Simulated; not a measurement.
Fluorite LaH2, treated with PBE (PAW).

Run with plane-wave cutoff 520 eV, 18×18×18 k mesh, Fermi–Dirac smearing 0.05 eV, scalar-relativistic PAW data made under PBE.

Cell (relaxed at this level):

LaH₂ is taken in the cubic space group Fm-3m (No. 225), the fluorite structure, Pearson symbol cF12. Conventional cell: a = b = c = 5.661 Å, α = β = γ = 90.00°. H on 8c is coordinated by 4 La at 2.451 Å (tetrahedral). La on 4a sees 8 H at 2.451 Å (cubic). (Neighbours: up to the widest gap in distance over summed covalent radii, below 1.35, at either atom; cation-cation and far metal-metal contacts left out.)
(The calculation used a cell of 3 atoms; values per cell refer to that cell.)

Estimate the bulk modulus B0 that the calculation returns.


- bulk modulus B0: 62.2 GPa

Note: the bulk modulus is −V dP/dV from two relaxed cells at ±2 % in volume; the relaxation could not lower the start's symmetry, so the cell can be a saddle point above a distorted one.

Spin–orbit coupling is not included.

Computing time: around 40 core-seconds (rough).
